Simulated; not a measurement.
Consider Cu in the fcc (Cu type) structure (space group Fm-3m, No. 225; a = 3.5768 Å).

The other end (x = 1) is Ag in the fcc (Cu type) structure (space group Fm-3m, No. 225): 17.30 Å³/atom, gap zero.

The values are results of r2SCAN (PAW; 500 eV plane waves; no spin-orbit coupling), not measurements.

For the base:

| Quantity | Result |
|---|---|
| Shortest interatomic distance | 2.529 Å |

Perturbation: a fraction x = 0.25 of the Cu sites is given to Ag, ordered in a cell of 4 atoms (starting symmetry C2/m) and fully relaxed.

Tabulated Pauling electronegativity and covalent radius: Cu 1.90, 1.32 Å; Ag 1.93, 1.45 Å.

Starting cell:

```yaml
crystal:
  lattice:
    - [0.00000, -1.86163, -1.86163]
    - [-1.86163, -1.86163, 3.72326]
    - [-3.72326, 1.86163, -1.86163]
  atoms:
    - { symbol: Cu, position: [0.00000, 0.00000, 0.00000] }
    - { symbol: Cu, position: [0.50000, 0.00000, 0.50000] }
    - { symbol: Cu, position: [0.75000, 0.50000, 0.25000] }
    - { symbol: Ag, position: [0.25000, 0.50000, 0.75000] }
```

Task: What happens to the mixing energy, deviation of the volume from the linear and shortest interatomic distance?

Result: The mixing energy is +0.11 eV/atom (to 0.01 eV only: unlike meshes or grids); the deviation of the volume from the linear (Vegard-type) interpolation amounts to +0.7 %; the shortest interatomic distance goes up by 0.007 Å (2.529 Å → 2.536 Å).

Each cell is one ordered arrangement of few atoms, which overstates ordering effects compared with a random alloy. No phonon test of stability was made. The final runs are not spin-polarised.
